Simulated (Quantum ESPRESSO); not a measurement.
**Short convergence ladders for RuO2 (P4_2/mnm, 6 atoms in the cell)**

```yaml
crystal:
  lattice:
    - [4.50347, 0.00000, 0.00000]
    - [0.00000, 4.50347, 0.00000]
    - [0.00000, 0.00000, 3.11933]
  atoms:
    - { symbol: Ru, position: [0.00000, 0.00000, 0.00000] }
    - { symbol: Ru, position: [0.50000, 0.50000, 0.50000] }
    - { symbol: O, position: [0.30600, 0.30600, 0.00000] }
    - { symbol: O, position: [0.80600, 0.19400, 0.50000] }
    - { symbol: O, position: [0.19400, 0.80600, 0.50000] }
    - { symbol: O, position: [0.69400, 0.69400, 0.00000] }
```

Base method: PBEsol, GBRV 1.5 ultrasoft (PBESOL) pseudopotentials (plane waves; Quantum ESPRESSO 7.5).

Base settings: ecutwfc = 40 Ry; ecutrho = 320 Ry; occupations = smearing; smearing = gaussian; degauss = 0.0073499 Ry; potentials = {Ru: ru_pbesol_v1.2.uspp.F.UPF, O: o_pbesol_v1.2.uspp.F.UPF}; K_POINTS = automatic 4 4 5 0 0 0; conv_thr = 1e-11 Ry.

**Zone-centre phonons against the cutoff**

In this ladder: ph.x.tr2_ph = 1e-14; ph.x.fildyn = dyn.G; dynmat.x.fildyn = dyn.G; dynmat.x.asr = crystal. Moved along: ecutrho.

The mesh stays at the base's, so the ladder's end is converged at best in this setting alone.

Frequencies are those of the unrelaxed cell, without the LO-TO term of polar crystals.

Only quantities that move along the ladder and can be compared are tabulated.

| ecutwfc | highest zone-centre frequency (cm⁻¹) | lowest optical frequency (cm⁻¹) |
|---|---|---|
| 20 Ry | 595.8 | 93.0 |
| 24 Ry | 614.2 | 171.6 |
| 28 Ry | 696.0 | 181.1 |
| 34 Ry | 694.6 | 180.2 |
| 40 Ry | 692.4 | 179.9 |

Coarsest ecutwfc that holds the highest zone-centre frequency within 10 cm⁻¹ of the last step, with all finer ones: 28 Ry; the step before is off by 78 cm⁻¹.

Coarsest ecutwfc that holds the lowest optical frequency within 5 cm⁻¹ of the last step, with all finer ones: 28 Ry; the step before is off by 8.4 cm⁻¹.

**The force threshold of a relaxation**

On RuO₂ (Cmm2, 6 atoms in the cell): one atom moved by 0.15 angstrom.

In this ladder: calculation = relax; tprnfor = default; tstress = default.

The mesh stays at the base's, so the ladder's end is converged at best in this setting alone.

Only quantities that move along the ladder and can be compared are tabulated.

```csv
forc_conv_thr,largest force left (eV/Å),relaxation steps
0.0078 Ry/bohr,0.0473,6
0.0019 Ry/bohr,0.0473,6
0.00078 Ry/bohr,0.0169,7
3.9e-05 Ry/bohr,0.0006,10
```

Coarsest forc_conv_thr here that leaves no force above 0.02 eV/Å: 0.00078 Ry/bohr. The force left is bounded by the threshold itself, so it shrinks as the threshold is tightened and has no converged value of its own. The two loosest thresholds end with the same force after the same number of steps.

On the base run: the starting cell has typed, rounded lattice constants, without a prior relaxation at this level. Its lattice was rescaled by up to half a per cent. Spin polarisation is off. In the base run, with a pressure of about -7 GPa the cell is away from its equilibrium volume at this level. Without a gap this mesh is coarse (it stands for a supercell whose shortest vector is 16 Å).
